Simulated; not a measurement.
We consider cubic perovskite RbZnF3, described by r²SCAN (PAW).

Excerpt of the program's output:

```
Crystal: 5 atoms, lattice volume = 72.045 Å³
Basis set: ecut = 560 eV, 2109 PW (Γ), exchange–correlation on 108×108×108 points (27 copies of the dense FFT grid, shifted against one another)
Bands: 26, of which v1, the nominal top of the filled ones, is band 21 counted from 1 (20 counted from 0)
Symmetry: 48 space group operations
Space group: Pm-3m (ITA 221), of the structure as read, at distance tolerance 4.2e-5 Å
k-points: 35 of 512
Functional: x = r2scan, c = r2scan; τ floored in thin density (d = 2e-4 eV/Å³)
SCF iter   1: F=—  HF=-9038.261660 eV  |F-HF|=—  |Δ(HF+E_count)|=         —  Δρ=1.27e-2  dr2=6.67e-2  dr2_τ=8.16e-2
SCF iter   2: F=—  HF=-9038.306470 eV  |F-HF|=—  |Δ(HF+E_count)|=   4.48e-2  Δρ=4.17e-3  dr2=6.13e-3  dr2_τ=1.05e-3
  ...
SCF iter   8: F=—  HF=-9038.304970 eV  |F-HF|=—  |Δ(HF+E_count)|=   2.19e-8  Δρ=3.03e-6  dr2=4.49e-9  dr2_τ=3.38e-10
SCF iter   9: F=-9038.304970 eV  HF=-9038.304970 eV  |F-HF|=9.09e-12  |Δ(HF+E_count)|=   1.25e-9  Δρ=3.49e-7  dr2=6.65e-11  dr2_τ=4.40e-12
SCF 1 converged in 9 iterations: F = -9038.304970 eV  dr2 = 6.65e-11
SCF converged after 9 iterations
Free energy (F): -9038.304970 eV
Internal energy: -9038.304970 eV  (E = F + TS)
E sigma→0 (E₀):  -9038.304970 eV
Fermi energy:    5.679067 eV
--- Forces (eV/Å), atoms counted from 1 ---
  atom   1  Rb    -0.00000000     0.00000000     0.00000000
  atom   2  Zn     0.00000000    -0.00000000    -0.00000000
  atom   3  F      0.00000000    -0.00000000    -0.00000000
  atom   4  F      0.00000000     0.00000000     0.00000000
  atom   5  F      0.00000000    -0.00000000     0.00000000
--- Stress (GPa, compression-positive) ---
       -2.977742       0.000000      -0.000000
        0.000000      -2.977742       0.000000
        0.000000       0.000000      -2.977742
  P = ⅓ Tr σ = -2.9777 GPa (-29.777 kbar)
```

Write an input file that could have produced this run (the log leaves some choices open).

This is not unique; one that fits is 
Input:
```yaml
crystal:
  lattice:
    - [4.1610262159, 0.0, 0.0]
    - [0.0, 4.1610262159, 0.0]
    - [0.0, 0.0, 4.1610262159]
  atoms:
    - { symbol: Rb, position: [0.0, 0.0, 0.0] }
    - { symbol: Zn, position: [0.5, 0.5, 0.5] }
    - { symbol: F, position: [0.5, 0.0, 0.5] }
    - { symbol: F, position: [0.0, 0.5, 0.5] }
    - { symbol: F, position: [0.5, 0.5, 0.0] }
basis:
  ecutwfc: 560
  ecutrho_ratio: 4
  xc_grid: 3
kpoints:
  mp_grid: { grid: [8, 8, 8] }
hamiltonian:
  xc: r2scan
  dispersion: none
  pseudopotentials: { kind: paw }
scf:
  occupations: { method: fermi_dirac, width: 0.01 }
  convergence: { dr2_threshold: 0.0000000005 }
output:
  forces: true
  stress: true
  eigenvalues: true
```

The cell is one volume of an energy–volume scan, off the minimum.

The PAW data were made under PBE.
